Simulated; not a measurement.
# One system, several functionals: Li2O (antifluorite), {111} plane, cut in the gap of 0.67 Å between Li and O layers, slip along 1/2<112>

Plane waves (420 eV; r2SCAN 500 eV), PAW. Every level runs on PBE's geometry and lattice, references too; where a level's own lattice differs, its energies carry a bias. One fault in a tilted cell, atoms relaxed along the normal alone, height held. The relaxation kept the symmetry of its start, so a lower minimum of less symmetry isn't excluded. Γ-centred 9×9×2 mesh, Fermi-Dirac smearing of 0.05 eV. Scalar-relativistic, no spin-orbit coupling.

| level | highest fault energy of the shifts 1/6, 1/3, 1/2 and 2/3 (J/m²) | pressure of the bulk reference at PBE's lattice (GPa) | cost of a single point against PBEsol's (rough) |
|---|---|---|---|
| LDA | 3.69 | … | 1 |
| PBEsol | 3.96 | … | 1 |
| PBE | 4.06 | 0.0 | like PBEsol |
| r2SCAN | 4.23 | … | 2 |

### Question
Some entries are withheld; supply them.

### Answer

- LDA, pressure of the bulk reference at PBE's lattice (GPa): -6.9
- PBEsol, pressure of the bulk reference at PBE's lattice (GPa): -2.4
- r2SCAN, pressure of the bulk reference at PBE's lattice (GPa): -2.8
